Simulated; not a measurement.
## ZnCu2SnS4 under a change: Te on a S site

Start from a 16-atom supercell of ZnCu2SnS4 (space group I-4, No. 82; a = 5.468 Å, c = 10.935 Å) at its relaxed geometry.

It is then changed as follows: one S atom is replaced by Te, atoms relaxed at fixed cell.

The values are results of DFT with PBE, PAW potentials and a 420 eV plane-wave cutoff, spin-orbit coupling left out, not measurements. Settings: 3×4×4 k-points, 0.05 eV Fermi–Dirac smearing.

The energy gained by relaxation amounts to 0.94 eV.

Final structure:

```
CELL_PARAMETERS angstrom
     -5.46833     5.46833     0.00000
      2.73416     2.73416     5.46742
      2.73416     2.73416    -5.46742
ATOMIC_POSITIONS crystal
  Cu 0.99896 0.04521 0.00904
  Cu 0.49935 0.49060 0.49544
  Cu 0.27906 0.48657 0.01474
  Cu 0.74904 0.99817 0.49497
  Zn 0.72791 0.48923 0.00695
  Zn 0.24912 0.00079 0.49691
  Sn 0.99705 0.49732 0.48348
  Sn 0.50064 0.99043 0.99662
  Te 0.00880 0.64348 0.91106
  S  0.50286 0.12812 0.38729
  S  0.99462 0.10892 0.36693
  S  0.49575 0.60253 0.85761
  S  0.72954 0.63355 0.37503
  S  0.24491 0.13304 0.87100
  S  0.26664 0.62741 0.37173
  S  0.75573 0.12464 0.86119
```

In so small a cell the defect repeats every few ångströms: this is an ordered compound, not a dilute defect. The S site has no point symmetry of its own, so no symmetry held the Te atom in place. All final runs are without spin polarisation. The defect cell is not spin-polarised.
